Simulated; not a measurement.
**ZnSiP2: transverse stress against strain**

ZnSiP2 (chalcopyrite, I-42d, 18.707 Å³/atom at rest, c along z) under a strain ε along a (axis x), the other axes held. PBEsol in a plane-wave DFT program (PAW, default set), 420 eV, 9×9×9 Γ-centred mesh, Fermi-Dirac smearing 0.05 eV; ions are relaxed within the symmetry of each cell. Stress is positive for a compressed cell.

Here s stands for strain and y for stress zz.

| strain (%) | stress zz (GPa) |
|---|---|
| -3.00 | ? |
| -1.50 | 1.09 |
| -0.75 | 0.53 |
| 0.00 | 0.00 |
| 0.75 | -0.50 |
| 1.50 | -0.97 |

Taking a straight line for y over the 5 complete rows: Means: s 0, y 0.030. About the means, the sum of products is -3.8625 and the sum of squares of s is 5.6250; the slope is their ratio. Least squares gives y = 0.030 - 0.6867·s. Residuals (row less fit): 0.030, -0.015, -0.030, -0.015, 0.030; standard error 0.032 (degrees of freedom: 3). The slope gives the elastic constant C13 = 69 ± 1.4 GPa.

Question: What does the fit predict for y at s = -3.00, and how far is the calculated value from it?

Answer: y = 0.030 - 0.6867 × (-3.00) = 2.090 GPa. The calculation gives 2.30 GPa, 0.210 GPa above the prediction (6.4 % of the range of y in the table). The row lies outside the fitted rows, so this is an extrapolation. From the scatter of the fitted rows alone, a prediction at this place has a standard error of 0.054 GPa, so the miss is 3.9 times that.

One order more, fitted to all 9 runs of the series, follows each within 0.01, so the miss is the next term of a smooth law. Rows are the converged runs of the series near zero and its far end; series whose fitted rows scatter by over a few per cent of the range, as at a crossing or softening among them, aren't shown in this form. Most that stay on the fit to the last digits aren't either.
